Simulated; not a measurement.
Starting geometry of a relaxation of a model of amorphous Si₂₄O₅₃Ta₂, as a machine-learned potential (CHGNet) left it. It is a model cell: composition and starting density were chosen by hand, and all elements were melted together.

```
Ta2O53Si24
1.0
   10.56864     0.00000     0.00000
    0.00000    10.56864     0.00000
    0.00000     0.00000    10.56864
Si O Ta
24 53 2
Cartesian
  1.76959   7.10783   0.28312
  2.55703   1.05164   8.04458
  9.07792   0.25314   5.17270
  1.15756   6.95206   3.32328
  8.14385   6.44806   7.30405
  9.91491   0.82142   8.15012
  8.40483   7.85120  10.15741
  3.55788   2.38278   5.37481
  5.21947   7.19559   6.85714
  2.52472   2.92934  10.49826
  0.27863   9.63860   0.26514
  4.89262   9.88637   8.21074
  3.38986   5.50773   5.13661
  6.71123   5.37579   0.50569
  6.29208   1.39202   4.22510
  3.97112   5.32946  10.01571
  9.84371   3.82109   6.98259
  7.47328   2.46500   1.68659
  3.14753   9.21568   3.43010
  1.42353   4.95326   8.85786
  9.87786   2.74869   3.89108
  8.90881   7.73946   4.49598
  7.30043   0.15348   9.92092
  5.12444   9.65290   5.33339
  3.20550   3.96928   5.49023
  4.37935   8.22418   2.87288
  5.90808   5.99294   1.81722
 10.17389   6.98953   3.80287
  1.20587   3.74395   9.95767
  7.52401   1.21278   0.62702
  1.26148   6.53258   1.75216
  6.51005   6.25788   7.10604
  2.59025   1.66059   4.29439
  6.29813   2.07628   2.75376
  5.16659   2.21584   5.04984
  3.53985   9.52567   5.00598
  9.60790   2.48044   7.83762
  8.49434   7.41659   8.57314
  8.30255   0.56366   8.74876
  2.99190   1.88106   9.38220
  8.76797   7.21056   6.01341
  9.52776   0.02991   6.68141
  0.68624   3.00275   3.08316
  3.36263   6.67525   0.16082
  0.68143   4.59419   7.45085
  7.17816   3.85993   0.86599
  5.49884  10.34868   6.73294
  5.74163   0.10535   9.34784
  5.85103  10.36858   4.07684
  5.63873   8.05333   5.42928
 10.18129   1.11274   4.24193
  9.78841   8.34692   0.29077
  9.74618   3.56210   5.31970
  7.42382   9.13485  10.40816
  2.08371   6.02242   4.31396
 10.52737   0.04040   9.58830
  3.83326   6.45190   6.41460
  3.30168  10.16343   8.27672
  1.71913   8.46505   3.50981
  7.91373   6.44980   0.30102
  5.03656   8.22845   8.09887
  1.01298   0.98194   7.66824
  0.36262  10.55990   1.65113
  3.70881   3.98618   0.35256
  8.94523   9.36591   4.44189
  0.96163   6.33930   9.62624
  4.77582   5.61419   4.21014
  3.36069   1.78151   6.84235
  2.23779   2.09599   1.27500
  1.67662   8.73508   0.17010
  7.55430   7.29174   3.66048
  5.60361   5.43210   9.86170
  3.01464  10.49536   2.49419
  8.72810   2.79683   2.71031
  8.69180   4.92604   7.37074
  7.74636   1.23730   4.98303
  3.07114   5.08148   8.65213
  5.71442   6.98128   3.35304
  1.50547   1.21719   2.71195
```

Level of theory: PBE, scalar-relativistic without spin-orbit coupling (plane waves to 420 eV, PAW). Sampling: the zone centre alone; Fermi-Dirac width 0.02 eV; no spin polarisation. The cell may change its shape at fixed volume.

Cut-offs for bonds: Si-Si 2.60 Å, Si-O 1.94 Å, Si-Ta 2.78 Å, O-O 1.58 Å, O-Ta 2.60 Å, Ta-Ta 3.12 Å. Two cations that share two anions don't count as bonded, nor two that share one unless they lie closer than Si-Si 2.38 Å, Si-Ta 2.71 Å, Ta-Ta 3.04 Å.

Q: What does the relaxation do?

A: The energy falls by 14 meV/atom in 12 steps, and the largest force component goes from 0.47 to 0.016 eV/Å. The run converged. Stress components of up to 0.1 GPa stay. Mean coordination at one set of cut-offs (metal atoms count anions alone where O, N, F or Cl are present): Si 4.04 to 4.04, O 2.04 to 2.02, Ta 5.50 to 5.00.

Q: Which 6 atoms move most, and how (Å, apart from the cell's own change and a common shift)?

A: 
| atom | dx | dy | dz |
|---|---|---|---|
| O69 | 0.26 | 0.30 | 0.12 |
| O64 | 0.28 | -0.05 | -0.18 |
| O56 | 0.13 | -0.23 | -0.18 |
| O63 | 0.08 | 0.23 | -0.19 |
| Ta79 | 0.17 | 0.16 | -0.15 |
| O71 | -0.08 | -0.25 | 0.10 |
